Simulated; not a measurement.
Abridged output:

```
Pseudopotential: K, paw, valence charge 9
Pseudopotential: Nb, paw, valence charge 13
Pseudopotential: O, paw, valence charge 6
Crystal: 5 atoms, lattice volume = 65.275 Å³
Basis set: ecut = 420 eV, 1309 PW (Γ), exchange–correlation on 54×54×54 points (8 copies of the dense FFT grid, shifted against one another)
Bands: 25, of which v1, the nominal top of the filled ones, is band 20 counted from 1 (19 counted from 0)
Symmetry: 48 space group operations
k-points: 35 of 512
Functional: x = pbe(κ = 0.804, μ = 0.2195149727645171), c = pbe(β = 0.06672455060314922)
SCF iter   1: F=—  HF=-7797.525575 eV  |F-HF|=—  |Δ(HF+E_count)|=         —  Δρ=1.26e-3  dr2=2.22e-4  ethr=1.77e-3  ⟨swp⟩=5.9  Hψ=4265  notcnv=0
SCF iter   2: F=—  HF=-7797.525902 eV  |F-HF|=—  |Δ(HF+E_count)|=   3.28e-4  Δρ=6.66e-4  dr2=9.57e-5  ethr=5.54e-7  ⟨swp⟩=2.0  Hψ=1860  notcnv=0
SCF 1 converged in 8 iterations: F = -7797.526865 eV  dr2 = 1.21e-10
SCF converged after 8 iterations
Free energy (F): -7797.526865 eV
Internal energy: -7797.526865 eV  (E = F + TS)
E sigma→0 (E₀):  -7797.526865 eV
Entropy (-TS):   -0.000000 eV (-0.000 meV/atom)
Fermi energy:    8.942102 eV
--- Forces (eV/Å), atoms counted from 1 ---
  atom   1  K     -0.00000000    -0.00000000     0.00000000
  atom   2  Nb     0.00000000    -0.00000000     0.00000000
  atom   3  O      0.00000000     0.00000000     0.00000000
  atom   4  O      0.00000000     0.00000000    -0.00000000
  atom   5  O      0.00000000    -0.00000000     0.00000000
--- Stress (GPa, compression-positive) ---
        0.001269       0.000000       0.000000
        0.000000       0.001269       0.000000
        0.000000       0.000000       0.001269
  P = ⅓ Tr σ = 0.0013 GPa (0.013 kbar)
```

What was computed, and what are the main results?

KNbO3, 5 atoms in the cell, with PBE, PAW, 420 eV (without spin-orbit coupling). The last SCF converged to F = -7797.526865 eV, or -1559.5054 eV per atom, at a pressure of 0.00 GPa. The total energy compares only with runs of the same code, potentials and settings.

Whether these cells are dynamically stable was not tested. The cell is KNbO3 in the cubic perovskite structure (space group Pm-3m, No. 221). Many cubic perovskites are stable only at high temperature; tilts and polar distortions were not tested. This is not the structure that KNbO3 has at room temperature and ambient pressure.
